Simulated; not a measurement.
Hexagonal diamond (lonsdaleite, C) under load (space group P6_3/mmc), PBE, rigid bands. Condition of this run: uniaxial stress along c of -11 GPa (compression positive) (the target of the relaxation). Band gap 3.31 eV, N_c = 1.24e19 cm⁻³ and N_v = 1.99e19 cm⁻³ at 300 K, conductivity masses along x (a = (2.50, 0.00, 0.00) Å; b = (-1.25, 2.16, 0.00) Å; c = (0.00, 0.00, 4.20) Å) of 0.473 mₑ (electrons) and 0.474 mₑ (holes). Take k_BT = 0.02585 eV.

Problem. Find the intrinsic carrier density and the intrinsic Fermi level.

Solution. n_i = √(N_c N_v) exp(−E_g/2k_BT) = 1.57e19 × exp(−64.02) = 2.5e-9 cm⁻³. The level lies (k_BT/2) ln(N_v/N_c) = 6 meV from mid-gap (positive towards the conduction band). Each 0.1 eV added to the gap lowers n_i by a factor of 6.9.

Problem. A film of it is 8 nm thick, with its normal along the direction named. Estimate the confinement energies in an infinite well.

Solution. ħ²π²/(2m t²) = 0.376 eV·nm²/(m/mₑ × t²) gives 12.4 meV for electrons and 12.4 meV for holes, so the gap would widen to about 3.33 eV. Finite barriers and nonparabolic bands lower this, and with several valleys or bands the heaviest mass along the normal sets the lowest level, not this average.

Problem. What thermal injection velocity √(2k_BT/πm) limits a ballistic channel along the direction named?

Solution. 7.82e6 cm/s for electrons and 7.81e6 cm/s for holes, a ratio of √(m_h/m_e) = 1.00, for dilute carriers.

Rigid bands with the computed gap; masses take one relaxation time for all states. Spin-orbit coupling is left out. Geometry: cell and atoms relaxed with PBEsol.
